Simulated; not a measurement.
**Mo under a change: Rh on a Mo site, symmetric start**

The reference is an 8-atom supercell of Mo in the bcc (W type) structure (space group Im-3m, No. 229; a = 3.1506 Å) at its relaxed geometry.

It is then changed as follows: a neutral Rh on a Mo site, symmetric start, atoms relaxed at fixed cell.

Calculations: r2SCAN, PAW, 500 eV (scalar-relativistic without spin-orbit coupling). Settings: 8×8×8 k-points, 0.05 eV Fermi–Dirac smearing.

```tsv
quantity	base	changed	shift
pressure	-0.2 GPa	-3.7 GPa	-3.44 GPa
energy gained by relaxation	–	0.00 eV	–
largest displacement of a host atom from its site in the perfect cell	–	0.00 Å	–
mean distance from the defect site to its nearest host atoms	2.73 Å	2.73 Å	0.00 Å
```

Final structure:

```xyz
8
Lattice="-3.1506 3.1506 3.1506 3.1506 -3.1506 3.1506 3.1506 3.1506 -3.1506" Properties=species:S:1:pos:R:3 pbc="T T T"
Rh     0.0000     0.0000     0.0000
Mo     1.5753     1.5753    -1.5753
Mo     1.5753    -1.5753     1.5753
Mo     3.1506     0.0000     0.0000
Mo    -1.5753     1.5753     1.5753
Mo     0.0000     3.1506     0.0000
Mo     0.0000     0.0000     3.1506
Mo     1.5753     1.5753     1.5753
```

In so small a cell the defect repeats every few ångströms: this is an ordered compound, not a dilute defect. Symmetry fixes every atom of this cell on its site, so the forces vanish and the zeros for relaxation follow from the cell: they don't show that Mo atoms around a dilute Rh stay in place. The symmetric structure may also be a saddle. The final runs are not spin-polarised. The defect cell is not spin-polarised.
